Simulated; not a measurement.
System: CdI₂ (P6₃mc, No. 186, 6 atoms in the cell; start mp-28248; a measured phase of this formula has another space group). Method: PBE-D4 (PAW).

Run with plane-wave cutoff 500 eV, 12×12×4 k mesh (along the axes of the cell as run), gaussian smearing 0.02 eV, scalar-relativistic PAW data made under PBE.

Cell (relaxed at this level):

```cif
data_Cd2I4
_chemical_formula_sum 'Cd2 I4'
_space_group_name_H-M_alt 'P 1'
_space_group_IT_number 1
_cell_length_a 4.23889
_cell_length_b 4.23889
_cell_length_c 13.63512
_cell_angle_alpha 90.000
_cell_angle_beta 90.000
_cell_angle_gamma 120.000
loop_
_space_group_symop_operation_xyz
  'x, y, z'
loop_
_atom_site_label
_atom_site_type_symbol
_atom_site_fract_x
_atom_site_fract_y
_atom_site_fract_z
_atom_site_occupancy
Cd1 Cd 0.33333 0.66667 0.49996 1
Cd2 Cd 0.66667 0.33333 0.99996 1
I1 I 0.00000 0.00000 0.62696 1
I2 I 0.00000 0.00000 0.12696 1
I3 I 0.66667 0.33333 0.37309 1
I4 I 0.33333 0.66667 0.87309 1
```

Task: Give the computed band gap.

Result: 
band gap: 2.17 eV (on the SCF k mesh)

Note: the relaxation could not lower the start's symmetry, so the cell can be a saddle point above a distorted one.

Spin–orbit coupling is not included; with these elements it can move the gap by several tenths of an eV or more.

The computed numbers hold no vibrational or temperature effects.

Computing time: about 6 core-minutes (a rough figure).

A start named mp-… is a Materials Project structure, which need not be a measured phase.

The program is an electronic-structure code.
